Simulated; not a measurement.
Adsorption energy and surface dipole of H on the 1x1 (10-10) surface of wurtzite ZnO (cut with top plane O + Zn), one in a 2x1 cell, started at the site 'top O', worked from the runs' numbers; total energies count from the potentials' own zero.

Host crystal: wurtzite ZnO, with a band gap (PBE, scalar-relativistic without spin-orbit coupling).

Calculation: RPBE, at the PBE geometry (plane waves to 420 eV, PAW).

Model: 33-atom slab, 9.4 Å thick at the start under the adsorbate (thin: gaps and levels are the slab's own), 3x4x1 mesh, Fermi-Dirac 0.01 eV, dipole correction, single point; on the structure that PBE left under its start's symmetry; spin-polarised, no spin-orbit, no U, no dispersion correction. The starting moment vanished: the odd electron fills bands at only some k-points, so the slab with H is metallic, and its energy hangs on this coarse mesh. It is one chosen start, not shown to be the lowest state of the adsorbate.

```tsv
quantity	value
slab with the adsorbate	-62316.690 eV
clean slab, same cell and mesh	-62300.776 eV
reference, ½ H2(g)	-16.036 eV
area of the cell	34.72 Å²
change of the step from the bottom to the top vacuum level	-1.561 eV
```

Question: What is the adsorption energy against this reference?

Answer: E(slab + adsorbate) − E(slab) − E(reference) = 0.12 eV, so in this state and on this mesh the adsorbate comes out slightly less stable than in the reference (a denser mesh could change so small a value), at a coverage of 2.88 a nm².

Question: What dipole does adsorption add to the slab along the outward normal (Helmholtz relation, ε₀ = 0.005526 e/(V·Å))?

Answer: p = −ε₀·A·ΔV = 0.299 e·Å = 1.44 D; its positive end points to the vacuum, which lowers the vacuum level.
